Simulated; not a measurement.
CsCl-type TlI (high-temperature phase), treated with PBEsol+SOC (plane waves, PAW).

Settings: plane-wave cutoff 520 eV, 8×8×8 k mesh, Fermi–Dirac smearing 0.01 eV, PAW data made under PBE.

Cell (measured lattice):

Space group Pm-3m (No. 221); a = 4.2050 Å, b = 4.2050 Å, c = 4.2050 Å, α = 90.00°, β = 90.00°, γ = 90.00°

```tsv
atom	site	symmetry	x	y	z
Tl	1a	m-3m	0.0000	0.0000	0.0000
I	1b	m-3m	0.5000	0.5000	0.5000
```

Question: Give the computed band gap, smallest direct gap on the k points sampled and direct gap at Γ.

Answer: 
* **band gap**: 0.69 eV (indirect)
* **smallest direct gap on the k points sampled**: 1.50 eV
* **direct gap at Γ**: 5.56 eV

Note: cell and atoms aren't relaxed at this level (pressure -1.2 GPa).

Computed values are for the static lattice.

Computing time: around 60 core-seconds (rough).

The program is a code for electronic structure.
